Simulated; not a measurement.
Base system: Mg2Ge in the anti-fluorite structure (space group Fm-3m, No. 225; a = 6.421 Å). Axes: x, y, z lie along the cube axes.

Structures relaxed with the program, PBE, PAW, cutoff 420 eV, spin-orbit coupling left out, earlier PAW set.

Base:

Simulated powder pattern, Cu Kα1, λ = 1.54056 Å (kinematic, ideal powder, no thermal factors, no anomalous dispersion; the 10 strongest lines at most, above 2 %, up to 2θ = 90°):

| 2θ (°) | I/Imax (%) | hkl |
|---|---|---|
| 23.98 | 89 | (111) |
| 27.76 | 4.5 | (200) |
| 39.67 | 100 | (220) |
| 46.89 | 44 | (311) |
| 57.35 | 17 | (400) |
| 63.05 | 18 | (331) |
| 71.98 | 32 | (422) |
| 77.12 | 13 | (333) |
| 85.47 | 9.9 | (440) |

The change: the symmetric strain tensor [-0.0014 0.0185 0.0007; 0.0185 0.0118 -0.0109; 0.0007 -0.0109 0.0103], atoms relaxed at fixed cell.

After the change:

Simulated powder pattern, Cu Kα1, λ = 1.54056 Å (kinematic, ideal powder, no thermal factors, no anomalous dispersion; the 10 strongest lines at most, above 2 %, up to 2θ = 90°):

```
2θ (°)  I/Imax (%)       hkl
------  ----------  --------
23.37          100  (1 1 -1)
23.69           97     (111)
23.94           96  (1 -1 1)
24.31           94  (-1 1 1)
38.72           76     (220)
38.79           76  (0 2 -2)
39.46           72     (202)
39.54           72  (2 0 -2)
39.67           71     (022)
40.23           68  (2 -2 0)
```

The indices refer to the base's conventional cell; one index is shown for lines that coincide. The space group is now P-1 (No. 2).

Whether these cells are dynamically stable was not tested. All final runs are without spin polarisation.
